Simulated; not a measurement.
```yaml
crystal:
  lattice:
    - [3.66205, 0.00000, 0.00000]
    - [-1.83103, 3.17143, 0.00000]
    - [0.00000, 0.00000, 12.50237]
  atoms:
    - { symbol: S, position: [0.00000, 0.00000, 0.14441] }
    - { symbol: Sn, position: [0.66667, 0.33333, 0.26297] }
    - { symbol: S, position: [0.33333, 0.66667, 0.38139] }
    - { symbol: S, position: [0.66667, 0.33333, 0.61861] }
    - { symbol: Sn, position: [0.33333, 0.66667, 0.73703] }
    - { symbol: S, position: [0.00000, 0.00000, 0.85559] }
```

No spin polarisation.

Method: PBE-D3(BJ), PAW, 420 eV (no spin-orbit coupling). Settings: 10×10×3 k-points, 0.05 eV Fermi–Dirac smearing.

Task: Predict the band gap and gap character.

Result: The band gap is 1.17 eV. The gap character (in this cell's own zone, which can be folded) is indirect, K–Γ (53 % along) → L.

No phonon test of stability was made. The cell was made from SnS₂ in the CdI2 type structure (space group P-3m1, No. 164; layered, stacked along the Cartesian z axis) by this change: the layers are restacked (two layers a cell, second shifted by a/√3 one way, start P-3m1; a/√3 is a third of the long diagonal of a hexagonal layer's cell, and shifts in brackets are in units of the in-plane vectors) and relaxed.
